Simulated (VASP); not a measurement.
# SnTe: energy against the displacement of an atom

SnTe (rock salt, Fm-3m, 31.034 Å³/atom and stress up to 0.10 GPa in the relaxed cell, cube axes along x, y and z) under a displacement u of the Te atom at (3.143, 3.143, 3.143) Å, one of 2 in the cell, and of all its periodic images, along (0, 0, 1). PBEsol in VASP (plane waves, PAW), 480 eV, 8×8×8 Γ-centred mesh, Gaussian smearing 0.05 eV; the cell and the other atoms are held.

Here u stands for displacement and y for E less E0.

| displacement (Å) | E less E0 (meV/cell) |
|---|---|
| 0.000 | 0.0 |
| 0.020 | 0.0 |
| 0.040 | 0.0 |
| 0.070 | 0.1 |
| 0.100 | 0.6 |
| 0.180 | ? |

Taking a parabola for y over the 5 complete rows: Least squares gives y = 0.03 - 6.20·u + 116.1·u². Residuals (row less fit): -0.03, 0.05, 0.03, -0.06, 0.03; standard error 0.07 (degrees of freedom: 2). By symmetry y is even in u, so the linear term is no real force at u = 0, and twice the quadratic coefficient is not the force constant there: the first rows are flat, so that constant is close to zero.

**Question.** Estimate the missing y (u = 0.180); what did the run itself give?

**Answer.** y = 0.03 - 6.20 × 0.18 + 116.1 × 0.18² = 2.68 meV/cell. The calculation gives 6.9 meV/cell, 4.22 meV/cell above the prediction (61.2 % of the range of y in the table). The row lies outside the fitted rows, so this is an extrapolation. From the scatter of the fitted rows alone, a prediction at this place has a standard error of 0.48 meV/cell, so the miss is 8.8 times that.

A polynomial of degree 3 through the 6 other runs of the series gives 6.6 there, so most of the miss comes from higher-order terms that the parabola leaves out; by symmetry the first of these in the true curve is quartic. Spin-orbit coupling is left out, which can shift these values for the heavy elements here. SnTe stands in this structure, which distorts at low temperature. Rows are the converged runs of the series near zero and its far end; series whose fitted rows scatter by over a few per cent of the range, as at a crossing or softening among them, aren't shown in this form, nor equations of state whose B0' disagrees with the runs' pressures. Most that stay on the fit to the last digits aren't either.
